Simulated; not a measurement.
Results of r²SCANh (plane waves, PAW) for antifluorite K2S.

Run with plane-wave cutoff 520 eV, 6×6×6 k mesh, Fermi–Dirac smearing 0.01 eV, scalar-relativistic PAW data made under PBE.

The cell has the measured lattice parameters. Conventional cell: a = 7.3910 Å, b = 7.3910 Å, c = 7.3910 Å, α = 90.00°, β = 90.00°, γ = 90.00°.

```xyz
3
Lattice="0.0000 3.6955 3.6955 3.6955 0.0000 3.6955 3.6955 3.6955 0.0000" Properties=species:S:1:pos:R:3 pbc="T T T"
K      1.8478     1.8478     1.8478
K      5.5433     5.5433     5.5433
S      0.0000     0.0000     0.0000
```

Question: List the 11 lowest band energies at Γ above −25 eV (eV, relative to the valence band maximum), grouping those that round alike.

Answer: At Γ: -13.55 (×3), -13.30 (×3), -10.40, -0.20 (×3), 3.33.

Note: the run warned that its exchange threshold was loose for the stress; cell and atoms aren't relaxed at this level.
